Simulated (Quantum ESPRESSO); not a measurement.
**Worked example: self-consistent single point of YMg14Al (Amm2, 16 atoms in the cell) in Quantum ESPRESSO**

Level of theory: PBEsol, SSSP 1.1.2 efficiency (PBE) pseudopotentials (plane waves; Quantum ESPRESSO).

Input:

```fortran
&CONTROL
   calculation = 'scf'
   prefix = 'YMg14Al'
   outdir = './work'
   pseudo_dir = './'
   tprnfor = .true.
   tstress = .true.
/
&SYSTEM
   ibrav = 0
   nat = 16
   ntyp = 3
   ecutwfc = 40
   ecutrho = 320
   occupations = 'smearing'
   smearing = 'marzari-vanderbilt'
   degauss = 0.0036749
   input_dft = 'pbesol'
/
&ELECTRONS
   conv_thr = 1.0e-11
   mixing_beta = 0.7
/
ATOMIC_SPECIES
Y     88.9058  Y_pbe_v1.uspp.F.UPF
Mg    24.3050  Mg.pbe-n-kjpaw_psl.0.3.0.UPF
Al    26.9815  Al.pbe-n-kjpaw_psl.1.0.0.UPF
ATOMIC_POSITIONS {crystal}
Y     0.500000000    0.669650000    0.669650000
Mg    0.000000000    0.167780000    0.167780000
Mg    0.000000000    0.666780000    0.666780000
Mg    0.500000000    0.164770000    0.674690000
Mg    0.500000000    0.674690000    0.164770000
Mg    0.000000000    0.168350000    0.665190000
Mg    0.000000000    0.665190000    0.168350000
Mg    0.248080000    0.330150000    0.835510000
Mg    0.751920000    0.835510000    0.330150000
Mg    0.751920000    0.330150000    0.835510000
Mg    0.248080000    0.835510000    0.330150000
Mg    0.257080000    0.331400000    0.331400000
Mg    0.742920000    0.331400000    0.331400000
Mg    0.244510000    0.834310000    0.834310000
Mg    0.755490000    0.834310000    0.834310000
Al    0.500000000    0.160070000    0.160070000
K_POINTS {automatic}
3 6 6  0 0 0
CELL_PARAMETERS {angstrom}
  10.254885000     0.000000000     0.000000000
   0.000000000     3.139013000     5.571938000
   0.000000000    -3.139013000     5.571938000
```

The program printed (abridged):

```
     file Mg.pbe-n-kjpaw_psl.0.3.0.UPF: wavefunction(s)  3S renormalized
     file Al.pbe-n-kjpaw_psl.1.0.0.UPF: wavefunction(s)  3S 3P renormalized

     Message from routine setup:
     using ibrav=0 with symmetry is DISCOURAGED, use correct ibrav instead
     G-vector sticks info
     --------------------
     sticks:   dense  smooth     PW     G-vecs:    dense   smooth      PW
     Sum        5971    2975    855               234009    82791   12739

     bravais-lattice index     =            0
     lattice parameter (alat)  =      19.3789  a.u.
     unit-cell volume          =    2420.7881 (a.u.)^3
     number of atoms/cell      =           16
     number of atomic types    =            3
     number of electrons       =        42.00
     number of Kohn-Sham states=           25
     kinetic-energy cutoff     =      40.0000  Ry
     charge density cutoff     =     320.0000  Ry
     scf convergence threshold =      1.0E-11
     mixing beta               =       0.7000
     number of iterations used =            8  plain     mixing
     Exchange-correlation= PBESOL
                           (   1   4  10   8   0   0   0)

     crystal axes: (cart. coord. in units of alat)
               a(1) = (   1.000000   0.000000   0.000000 )
               a(2) = (   0.000000   0.306099   0.543345 )
               a(3) = (   0.000000  -0.306099   0.543345 )

     reciprocal axes: (cart. coord. in units 2 pi/alat)
               b(1) = (  1.000000  0.000000 -0.000000 )
               b(2) = ( -0.000000  1.633457  0.920226 )
               b(3) = (  0.000000 -1.633457  0.920226 )

     ./Y_pbe_v1.uspp.F.UPF
     Pseudo is Ultrasoft + core correction, Zval = 11.0
     Using radial grid of  885 points,  6 beta functions with:
     Q(r) pseudized with  6 coefficients,  rinner =    1.200   1.200   1.200
                                                       1.200   1.200

     ./Mg.pbe-n-kjpaw_psl.0.3.0.UPF
   [... lines left out ...]
        10        Mg     tau(  10) = (   0.7519200  -0.1546903   0.6333552  )
        11        Mg     tau(  11) = (   0.2480800   0.1546903   0.6333552  )
        12        Mg     tau(  12) = (   0.2570800   0.0000000   0.3601289  )
        13        Mg     tau(  13) = (   0.7429200   0.0000000   0.3601289  )
        14        Mg     tau(  14) = (   0.2445100   0.0000000   0.9066359  )
        15        Mg     tau(  15) = (   0.7554900   0.0000000   0.9066359  )
        16        Al     tau(  16) = (   0.5000000   0.0000000   0.1739464  )

     number of k points=    26  Marzari-Vanderbilt smearing, width (Ry)=  0.0037
                       cart. coord. in units 2pi/alat
        k(    1) = (   0.0000000   0.0000000   0.0000000), wk =   0.0185185
        k(    2) = (   0.0000000  -0.2722428   0.1533710), wk =   0.0740741
        k(    3) = (   0.0000000  -0.5444856   0.3067420), wk =   0.0740741
   [... 23 lines left out ...]

     Dense  grid:   234009 G-vectors     FFT dimensions: ( 120,  72,  72)

     Smooth grid:    82791 G-vectors     FFT dimensions: (  80,  50,  50)

     Initial potential from superposition of free atoms

     starting charge      41.9803, renormalised to      42.0000

     negative rho (up, down):  4.333E-02 0.000E+00
     Self-consistent Calculation

     iteration #  1     ecut=    40.00 Ry     beta= 0.70
     Davidson diagonalization with overlap
     ethr =  1.00E-02,  avg # of iterations =  2.0

     negative rho (up, down):  4.112E-02 0.000E+00

     total energy              =    -583.60720313 Ry
     estimated scf accuracy    <       1.07076451 Ry

     iteration #  2     ecut=    40.00 Ry     beta= 0.70
     Davidson diagonalization with overlap
     ethr =  2.55E-03,  avg # of iterations =  8.4

     negative rho (up, down):  4.117E-02 0.000E+00

     total energy              =    -582.28124980 Ry
     estimated scf accuracy    <      26.65739750 Ry

     iteration #  3     ecut=    40.00 Ry     beta= 0.70
     Davidson diagonalization with overlap
     ethr =  2.55E-03,  avg # of iterations =  6.1

     negative rho (up, down):  4.172E-02 0.000E+00

     total energy              =    -584.31118846 Ry
     estimated scf accuracy    <       0.71816379 Ry

   [... 12 blocks of this kind left out ...]

     iteration # 16     ecut=    40.00 Ry     beta= 0.70
     Davidson diagonalization with overlap
     ethr =  1.86E-12,  avg # of iterations =  2.6

     negative rho (up, down):  4.314E-02 0.000E+00

     total energy              =    -584.39900536 Ry
     estimated scf accuracy    <          1.7E-11 Ry

     iteration # 17     ecut=    40.00 Ry     beta= 0.70
     Davidson diagonalization with overlap
     ethr =  1.00E-13,  avg # of iterations = 10.7

     negative rho (up, down):  4.314E-02 0.000E+00
     End of self-consistent calculation

          k = 0.0000 0.0000 0.0000 ( 10337 PWs)   bands (ev):

   -37.8619 -17.9959 -17.9385 -17.9093  -2.7115  -1.4206  -1.1213   1.2688
     1.9976   2.1450   2.2753   2.4066   2.4308   2.6536   2.9316   3.0840
     3.1169   3.2488   3.2702   3.3924   3.4148   3.5683   3.5956   3.7914
     3.9166

          k = 0.0000-0.2722 0.1534 ( 10324 PWs)   bands (ev):

   -37.8618 -17.9959 -17.9387 -17.9097  -2.5705  -1.2910  -0.9907   0.7045
     1.3107   1.5512   2.0634   2.0728   2.4732   2.6263   2.8099   2.8469
     2.9125   3.1356   3.2802   3.4675   3.8255   4.1260   4.2011   4.3937
     4.7011

   [... 24 blocks of this kind left out ...]

     the Fermi energy is     4.4210 ev

!    total energy              =    -584.39900536 Ry
     estimated scf accuracy    <          1.4E-12 Ry
     smearing contrib. (-TS)   =       0.00011642 Ry
     internal energy E=F+TS    =    -584.39912179 Ry

     The total energy is F=E-TS. E is the sum of the following terms:
     one-electron contribution =     -39.18243139 Ry
     hartree contribution      =      32.51330333 Ry
     xc contribution           =     -46.55867692 Ry
     ewald contribution        =     -71.15289444 Ry
     one-center paw contrib.   =    -460.01842237 Ry

     convergence has been achieved in  17 iterations

     negative rho (up, down):  4.314E-02 0.000E+00

     Forces acting on atoms (cartesian axes, Ry/au):

     atom    1 type  1   force =     0.00000000   -0.00000000    0.00170339
     atom    2 type  2   force =     0.00000000    0.00000000    0.00163663
     atom    3 type  2   force =     0.00000000    0.00000000   -0.00013102
     atom    4 type  2   force =     0.00000000   -0.00081295    0.00164154
     atom    5 type  2   force =     0.00000000    0.00081295    0.00164154
     atom    6 type  2   force =     0.00000000    0.00161354    0.00050888
     atom    7 type  2   force =     0.00000000   -0.00161354    0.00050888
     atom    8 type  2   force =     0.00132304    0.00134656    0.00008598
     atom    9 type  2   force =    -0.00132304   -0.00134656    0.00008598
     atom   10 type  2   force =    -0.00132304    0.00134656    0.00008598
     atom   11 type  2   force =     0.00132304   -0.00134656    0.00008598
     atom   12 type  2   force =     0.00493473    0.00000000   -0.00175658
     atom   13 type  2   force =    -0.00493473    0.00000000   -0.00175658
     atom   14 type  2   force =     0.00130544    0.00000000   -0.00188949
     atom   15 type  2   force =    -0.00130544    0.00000000   -0.00188949
     atom   16 type  3   force =     0.00000000    0.00000000   -0.00056159

     Total force =     0.009902     Total SCF correction =     0.000001

     negative rho (up, down):  4.314E-02 0.000E+00
          total   stress  (Ry/bohr**3)                   (kbar)     P=        3.31
  -0.00001063   0.00000000   0.00000000           -1.56        0.00        0.00
   0.00000000   0.00004218   0.00000000            0.00        6.20        0.00
   0.00000000   0.00000000   0.00003605            0.00        0.00        5.30

   JOB DONE.
```

The run converged in 17 iterations.

The starting cell comes from a database of computed structures (which also holds hypothetical and non-ambient phases and stackings), without a prior relaxation at this level. Its lattice was rescaled by a random factor within 2.5 % of one.

Cost on one core of a shared machine: roughly 9 min.
